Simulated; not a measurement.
## BaNaIrH6: response to strain

The parent structure is BaNaIrH$_{6}$ (space group F-43m, No. 216; a = 7.709 Å; a cell from a computed database, its experimental status unchecked). Axes: x, y, z lie along the cube axes.

Strains are applied to the cell and any free atomic positions relax; under biaxial strain the out-of-plane vector relaxes too; under stress the whole cell relaxes.

All numbers come from an electronic-structure code, PBEsol, PAW, cutoff 420 eV, spin-orbit coupling left out.

Notes on the quantities. pressure: mean of the normal stresses, compression positive.

```json
[
 {"variant": "base", "electron mass": "0.56 mₑ along k, 0.67 mₑ across (at X)", "gap character": "indirect, Γ → X", "pressure": "0.00 GPa"},
 {"variant": "biaxial strain −2.97 %, plane normal [001], relaxed out of plane", "electron mass": "0.58 mₑ (at the conduction-band minimum)", "gap character": "indirect, P → M", "pressure": "1.50 GPa"},
 {"variant": "biaxial strain −2.59 %, plane normal [001], relaxed out of plane", "electron mass": "–", "gap character": "indirect, P → M", "pressure": "1.30 GPa"},
 {"variant": "isotropic strain −1.07 %", "electron mass": "0.55 mₑ along k, 0.65 mₑ across (at X)", "gap character": "indirect, Γ → X", "pressure": "1.27 GPa"},
 {"variant": "isotropic strain +4.93 %", "electron mass": "0.61 mₑ along k, 0.70 mₑ across (at X)", "gap character": "indirect, Γ → X", "pressure": "-3.92 GPa"},
 {"variant": "uniaxial stress, 2 GPa tension along z", "electron mass": "0.60 mₑ (at the conduction-band minimum)", "gap character": "indirect, Γ → M", "pressure": "–"}
]
```

Spin-orbit coupling, missing from the scalar runs, can matter with Ir. Effective masses come from finite differences of ±0.01 Å⁻¹. Along k means along the line from Γ to the band edge. Beyond what the load breaks, stability against distortions was not tested. Labels are those of the standard path for the cell's own space group.
